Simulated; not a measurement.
**AlN (model structure, started from the cinnabar type and relaxed to rock salt, Fm-3m, No. 225, the known high-pressure phase; run in a hexagonal cell of 6 atoms): lattice constant a of the conventional cubic cell (8 atoms) by level of theory**

No measured value is used here.

| level (code) | value (Å) |
|---|---|
| PBE | 4.071 |
| PBEsol | 4.045 |
| PBE-D3(BJ) | 4.035 |

The program's density-functional and Hartree–Fock values are scalar-relativistic unless marked +SOC, with PAW data made under PBE.

A model structure was made by putting elements into a prototype or built by hand; it is no filed structure, need not be a known phase, and can be a saddle point held by its symmetry.

The program is an electronic-structure code.
